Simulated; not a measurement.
**Na2S: band gap against strain**

Na2S (antifluorite, Fm-3m, 22.900 Å³/atom and stress up to 0.01 GPa in the relaxed cell) under an equal strain ε in the (111) plane with the normal axis free, as in a coherent film. PBEsol in a plane-wave DFT program (PAW, default set), 420 eV, 9×9×9 Γ-centred mesh, Fermi-Dirac smearing 0.05 eV; ions are relaxed, or left where forces stay under 0.02 eV/Å, within the symmetry of each cell. Gaps are the smallest over the k-mesh and a band path, without spin-orbit coupling; in all rows the valence edge lies at Γ and the conduction edge at Γ.

Here s stands for strain and Eg for gap.

| strain (%) | gap (eV) |
|---|---|
| -2.50 | ? |
| -1.25 | 2.459 |
| -0.83 | 2.450 |
| -0.42 | 2.439 |
| 0.00 | 2.428 |

The 4 complete rows are fitted with a straight line, Eg against s. Means: s -0.62500, Eg 2.4440. About the means, the sum of products is -0.021630 and the sum of squares of s is 0.86530; the slope is their ratio. Least squares gives Eg = 2.4284 - 0.02500·s. Residuals (row less fit): -0.0006, 0.0009, 0.0001, -0.0004; standard error 0.0008 (degrees of freedom: 2). Over these rows the gap moves by -2.50 ± 0.09 eV per unit strain.

Predict the withheld Eg at s = -2.50 from the fit, and compare with the calculation.

Eg = 2.4284 - 0.02500 × (-2.50) = 2.4909 eV. The calculation gives 2.480 eV, 0.0109 eV below the prediction (21.0 % of the range of Eg in the table). The row lies outside the fitted rows, so this is an extrapolation. From the scatter of the fitted rows alone, a prediction at this place has a standard error of 0.0019 eV, so the miss is 5.7 times that.

A polynomial of degree 2 through the 6 other runs of the series gives 2.480 there, so most of the miss is curvature that the fit leaves out. Rows are the converged runs of the series near zero and its far end; series whose fitted rows scatter by over a few per cent of the range, as at a crossing or softening among them, aren't shown in this form, nor equations of state whose B0' disagrees with the runs' pressures. Most that stay on the fit to the last digits aren't either.
